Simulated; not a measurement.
NH3 on the 1x1 (111) surface of fcc Ni, ferromagnetic, one in a 2x2 cell, started at the site 'hollow Ni-Ni-Ni over Ni at depth 2.0 Å'

The numbers are results of PBE (plane waves to 420 eV, PAW), not measurements.

Model: 20-atom slab, 6.0 Å thick at the start under the adsorbate (thin: gaps and levels are the slab's own), 7x7x1 mesh, Fermi-Dirac 0.1 eV, dipole correction, 8 atoms held, the rest relaxed; symmetry of the start imposed; spin-polarised, no spin-orbit, no U, no dispersion correction. At the end no host atom lies within bonding distance. In PBE this state lies 0.46 eV over the lowest of the starts that converged ('top Ni').

```yaml
adsorption energy against NH3(g): -0.023 eV
work_function_of_the_top_face: 2.77 eV
change_of_the_work_function: -2.30 eV
change_of_the_step_from_the_bottom_to_the_top_vacuum_level_against_the_clean_slab: -2.30 eV
energy_released_by_relaxation: 0.19 eV
height of the binding atom over the mean of the host atoms within 0.3 Å of the top one: 4.994 bohr
magnetic_moment_of_the_cell: 10.50 μB
nearest_host_atoms_of_the_binding_atom: Ni at 3.00 Å, Ni at 3.00 Å, Ni at 3.00 Å
largest_move_of_a_host_atom: 0.01 Å
cost: very roughly 40 core-minutes
```

A negative adsorption energy means that the adsorbate is more stable on the surface than in its reference.
